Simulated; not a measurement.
# A computed series for GaN: alloy series

Consider GaN in the wurtzite structure (space group P6_3mc, No. 186; a = 3.183 Å, c = 5.185 Å).

The other end (x = 1) is GaP in the wurtzite structure (space group P6_3mc, No. 186; a model cell, its experimental status unchecked): 20.10 Å³/atom, gap 1.29 eV; this end may not be an ambient phase.

P replaces a fraction x of N; each row is one arrangement (x, atoms in the cell, starting space group or random), fully relaxed.

Method: PBEsol/PAW, without spin-orbit coupling.

| case | volume per atom | band gap |
|---|---|---|
| base | 11.37 Å³ | 1.88 eV |
| x(P) = 0.5, 8 atoms, Pmc2_1 | 15.31 Å³ | 0.13 eV |
| x(P) = 0.5, 8 atoms, Cm | 15.38 Å³ | zero |
| x(P) = 0.75, 8 atoms, P3m1 | 17.85 Å³ | zero |

Each cell is one ordered arrangement of few atoms, which overstates ordering effects compared with a random alloy. No phonon test of stability was made. All final runs are without spin polarisation. This is not the structure that GaP has at room temperature and ambient pressure. The zero or small gap of Ga2PN and Ga4P3N can change with the level of theory.
